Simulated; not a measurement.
zinc blende CdS, (110) cell, strained to BeTe (CdS held in this type, which need not be the stable form; held in plane at the lattice of BeTe): strain -4.41 and -4.43 % in plane, +4.59 % along the normal after relaxing.

```xyz
4
Lattice="4.0051 0.0000 0.0000 0.0000 5.6632 0.0000 0.0000 0.0000 4.3825" Properties=species:S:1:pos:R:3 pbc="T T T"
Cd     0.0000    -0.0619     0.0000
S      2.0026     1.4777     0.0000
Cd     2.0026     2.7697     2.1913
S      0.0000     4.3093     2.1913
```

Levels used, each named beside its values: PBE (plane waves to 420 eV, PAW); r2SCAN (plane waves to 500 eV, PAW); PBE with spin-orbit coupling (plane waves to 420 eV, PAW); HSE06 (plane waves to 420 eV, PAW). Geometries and values that name no level are of the first. Values not marked SOC have no spin–orbit coupling; PBE gaps are too small against experiment. Its k-point mesh 8×6×7, Fermi–Dirac width 0.01 eV. HSE06 ran on meshes of its own (5×4×5); its edges and gaps are taken over the mesh and over extra points off it, mostly where PBE has its edges.

All levels ran on one geometry.

| level | mesh | gap (eV) | valence edge over the mean potential (eV) | conduction edge (eV) |
|---|---|---|---|---|
| PBE | 8×6×7 | 0.94 | 1.40 | 2.34 |
| r2SCAN | 8×6×7 | 1.38 | 1.14 | 2.52 |
| HSE06 | 5×4×5 | ___ | ___ | ___ |
| PBE+SOC | 8×6×7 | 0.94 | 1.40 | 2.34 |

Q: What belongs in the gaps?

A: 
- HSE06, gap (eV): 1.95
- HSE06, valence edge over the mean potential (eV): 0.75
- HSE06, conduction edge (eV): 2.70
